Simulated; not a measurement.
```yaml
crystal:
  lattice:
    - [3.66429, 0.00000, 0.00000]
    - [-1.83214, 3.17337, 0.00000]
    - [0.00000, 0.00000, 28.70000]
  atoms:
    - { symbol: S, position: [0.66667, 0.33333, 0.31615] }
    - { symbol: Sn, position: [0.00000, 0.00000, 0.36784] }
    - { symbol: S, position: [0.33333, 0.66667, 0.41943] }
    - { symbol: S, position: [0.66667, 0.33333, 0.52413] }
    - { symbol: Ga, position: [0.33333, 0.66667, 0.56083] }
    - { symbol: Ga, position: [0.33333, 0.66667, 0.64627] }
    - { symbol: S, position: [0.66667, 0.33333, 0.68312] }
```

Methods: PBE+D3(BJ) (plane waves to 420 eV, PAW); PBE+D3(BJ) with spin-orbit coupling (plane waves to 420 eV, PAW); HSE06 (plane waves to 420 eV, PAW). Geometries and values that name no level are of the first. Values not marked SOC have no spin–orbit coupling. Its k-point mesh 9×9×1, Fermi–Dirac width 0.01 eV. HSE06 ran on meshes of its own (9×9×1); its edges and gaps are taken over the mesh and over extra points off it, mostly where PBE has its edges. A dipole correction is on.

Question: Name the layers and their stacking, and give its binding, gap and band alignment.

Answer: GaS (1×1) on SnS2 (1×1), started at parallel, no shift (SnS2 octahedral (1T); facing atoms over hollows or bridges; layers strained to one cell).
```
Quantity                                                                                                                                    Result
---------------------------------------------------------------------------------------------------  ---------------------------------------------
step of the vacuum level across the stack (top less bottom)                                                                               -0.07 eV
in-plane strain of GaS against the same sheet relaxed alone                                                                                 +2.0 %
interaction energy of the frozen layers                                                                                               -18.0 meV/Å²
interaction energy without the D3 term at this geometry                                                                                +3.8 meV/Å²
PBE gap over the mesh and listed points off it                                                       0.93 eV, indirect (lowest direct gap 1.82 eV)
valence and conduction edges under the vacuum level of the lower face                                                             6.12 and 5.19 eV
HSE06 gap at the same geometry                                                                                                             1.67 eV
PBE+SOC gap at the same geometry                                                                                                           0.93 eV
valence and conduction offsets, upper less lower, from the shift of the potential inside the sheets                             +0.53 and +1.08 eV
pair of offsets from the separate layers' vacuum levels                                                                         +0.61 and +1.16 eV
alignment                                                                                                                      type II (staggered)
```
